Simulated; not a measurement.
We consider WN₂ (within 0.1 Å of Fd-3m, No. 227, 12 atoms in the cell; start mp-2679804), described by LDA (plane waves, PAW).

Settings: plane-wave cutoff 520 eV, 6×4×6 k mesh (along the axes of the cell as run), Fermi–Dirac smearing 0.01 eV, no spin polarisation, scalar-relativistic PAW data made under PBE.

Cell (relaxed at this level):

```cif
data_N8W4
_chemical_formula_sum 'W4 N8'
_space_group_name_H-M_alt 'P 1'
_space_group_IT_number 1
_cell_length_a 5.98635
_cell_length_b 8.46506
_cell_length_c 5.98635
_cell_angle_alpha 90.000
_cell_angle_beta 90.000
_cell_angle_gamma 90.000
loop_
_space_group_symop_operation_xyz
  'x, y, z'
loop_
_atom_site_label
_atom_site_type_symbol
_atom_site_fract_x
_atom_site_fract_y
_atom_site_fract_z
_atom_site_occupancy
W1 W 0.99995 0.87500 0.37500 1
W2 W 0.00005 0.12500 0.87500 1
W3 W 0.50005 0.37500 0.87500 1
W4 W 0.49995 0.62500 0.37500 1
N1 N 0.00000 0.00008 0.12508 1
N2 N 0.00000 0.99992 0.62508 1
N3 N 0.50000 0.50008 0.62508 1
N4 N 0.50000 0.49992 0.12508 1
N5 N 0.25011 0.24995 0.87492 1
N6 N 0.74989 0.75005 0.37492 1
N7 N 0.24989 0.74995 0.37492 1
N8 N 0.75011 0.25005 0.87492 1
```

Q: Give the computed band gap.

A: 
band gap: 0.71 eV

Spin–orbit coupling is not included.

Computing time: around 100 core-seconds (rough).

A start named mp-… is a Materials Project structure, which need not be a measured phase.

The program is a code for electronic structure.
